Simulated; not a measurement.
A (0001) superlattice of 7 layers of CdS and 9 of CdSe (both in the wurtzite type), in-plane lattice that of CdS; the cell holds Cd16S7Se9. The layers are 23.9 Å (CdS) and 33.4 Å (CdSe) thick, and the averaged potential energy of an electron has a slope of +1.5 MV/cm × e in CdS.

Level of theory: PBE (plane waves to 420 eV, PAW). No spin–orbit coupling. Its k-point mesh 9×9×1, Fermi–Dirac width 0.01 eV.

Q: What slope does periodicity ask of CdSe, and what drop builds up across CdS?

A: The potential must return over a period, so the slope in CdSe is −(+1.5) × 23.9 / 33.4 = -1.1 MV/cm × e if the steps at the two interfaces cancel; the supercell shows -1.0, the same within rounding. The drop across CdS is about 0.35 eV.
